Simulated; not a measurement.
# Point defect Ni on the C site (Ni_C) in diamond

The numbers are results of PBE, PAW (plane waves to 420 eV), not measurements. Cell: 64 sites, 2×2×2; final energies on a 2×2×2 shifted mesh. Site at the start: the C site. Finite-size correction: monopole term and site-potential alignment. Dielectric constants: PBE linear response of the host. Host gap at this level: 4.13 eV. These values are not converged in cell size to better than tenths of an eV. PBE underestimates the host's gap, which shifts levels and can delocalise carriers. Spin–orbit coupling is left out, and no Hubbard U is applied to the open shells. Each state is the lowest found from its start.

Formation energies E_f are given with the Fermi level at the valence-band maximum. Chemical conditions: host crystal and elements as references (Δμ(C) = 0.14 eV, Δμ(Ni) = 0.00 eV; Ni taken from its element, since no compound that bounds it was computed at this level; only phases computed here count, gases as isolated molecules at 0 K). Reference phases: C: graphite, Ni: fcc Ni, ferromagnetic.

| charge | moment (μB) | point group | largest move off a lattice site (Å) | image correction with alignment (eV) | E_f, host crystal and elements as references (eV) | above the lowest spin state (eV) |
|---|---|---|---|---|---|---|
| +1† | 1.0 | – | 0.22 | 0.71 | – | 0.00 |
| +1† | 1.0 | – | 0.22 | 0.71 | – | 0.00 |
| 0† | not spin-polarised | – | 0.22 | 0.00 | 7.73 | 0.00 |
| 0† | 0.0 | – | 0.22 | 0.00 | 7.73 | 0.00 |
| −1 | 3.0 | Td | 0.22 | 0.04 | 10.22 | 0.00 |
| −1 | 3.0 | Td | 0.22 | 0.04 | 10.22 | 0.00 |
| −2† | 2.0 | – | 0.22 | 0.86 | – | 0.00 |
| −2† | not spin-polarised | – | 0.22 | 0.87 | – | 0.24 |

† Not settled in this cell, so no level is given: charge +1: a level filled in part; charge 0: a level filled in part; charge −2: a level filled in part, a large or scattered potential alignment.

Point groups are those of the whole cell at tolerances of 0.03 and 0.1 Å ("near" where only the looser one holds); none is given for unsettled states.

Starting moments that weren't kept: charge +1 began with 5 μB and ended with 1.0; charge 0 began with 4 μB and ended with 0.0; charge −1 began with 1 μB and ended with 3.0.

The neutral defect was started only at 4 and 0 μB. A triplet (2 μB), expected for two electrons in the threefold level that holds three parallel spins at charge −1, wasn't tried. The 7.73 eV therefore belongs to a spinless state with a partly filled level, which may lie above the ground state.

All states together cost about 40 core-minutes (a rough figure).
